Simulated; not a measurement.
The parent structure is ZrS$_{2}$ in the CdI2 type structure (space group P-3m1, No. 164; a = 3.635 Å, c = 5.720 Å; layered, stacked along the Cartesian z axis). Axes: x lies along a and z along c of the hexagonal cell.

Level of theory: plane-wave PAW DFT at the PBE-D3(BJ) level (unnamed code 420 eV), no SOC.

The change: uniaxial strain ε_zz = +1.50 %, all other strain components held at zero; the atoms relax in the strained cell.

Problem. Estimate the effect on the stress and energy relative to the base.

Solution. The stress (xx, yy, zz, yz, xz, xy; compression positive) amounts to (-0.11, -0.11, -0.61, 0.00, 0.00, 0.00) GPa; the energy goes up by 0.6 meV/atom.

Whether these cells are dynamically stable was not tested.
